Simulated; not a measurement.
## A series of runs on CsBr (Pm-3m, 2 atoms in the cell)

```
CsBr
1.0
    4.43333     0.00000     0.00000
    0.00000     4.43333     0.00000
    0.00000     0.00000     4.43333
Cs Br
1 1
Direct
  0.00000   0.00000   0.00000
  0.50000   0.50000   0.50000
```

Base run A: PBE, PAW files, self-consistent single point.

Its settings: basis.ecutwfc = 420 eV; kpoints.mp_grid.grid = 8 8 8; hamiltonian.xc = pbe; hamiltonian.pseudopotentials = {kind: paw} (the program's default PAW files); scf.occupations.method = gaussian; scf.occupations.width = 0.01 eV.

The starting cell comes from a database of computed structures (which also holds hypothetical and non-ambient phases and stackings), without a prior relaxation at this level. Its lattice was rescaled by a random factor within 2.5 % of one. The program's pressure includes its estimate of the finite-basis (Pulay) stress.

A dash stands where there is no value to compare (another energy zero or no entropy term, no result, no spin, no clean gap, or a mesh too coarse for one). Absolute energies have different zeros for different potentials, functionals, Hubbard and dispersion terms and are not compared across them.

Run A gave: pressure (GPa) -0.34; gap on the mesh (eV) 4.148.

Runs:
- B: hamiltonian.dispersion: default → d3bj [PBE-D3BJ]
- C: hamiltonian.dispersion: default → d3bjatm [PBE-D3BJ-ATM]
- D: hamiltonian.xc: pbe → revpbe; hamiltonian.dispersion: default → d3bjatm [revPBE-D3BJ-ATM]
- E: hamiltonian.dispersion: default → d4 [PBE-D4]
- F: basis.ecutwfc: 420 eV → 500 eV; hamiltonian.xc: pbe → r2scan; hamiltonian.dispersion: default → d4 [r2SCAN-D4]

**Question.** What does run C change against A?

**Answer.** The pressure goes from -0.34 to -0.98 GPa and the gap on the mesh stays at 4.148 eV.

**Question.** What does run D change against A?

**Answer.** The pressure goes from -0.34 to -0.44 GPa and the gap on the mesh goes from 4.148 to 4.396 eV.

**Question.** What does run F change against A?

**Answer.** The pressure goes from -0.34 to -1.15 GPa and the gap on the mesh goes from 4.148 to 4.876 eV.

| run | pressure (GPa) | gap on the mesh (eV) | dispersion energy (eV/atom) |
|---|---|---|---|
| A | -0.34 | 4.148 | – |
| B | -1.04 | 4.148 | -0.201 |
| C | -0.98 | 4.148 | -0.192 |
| D | -0.44 | 4.396 | -0.340 |
| E | -0.87 | 4.148 | -0.150 |
| F | -1.15 | 4.876 | -0.050 |

Left out of this page: 1 run of the series unsound by tests on forces, stress, charge or solver warnings.

Keys are those of the program.
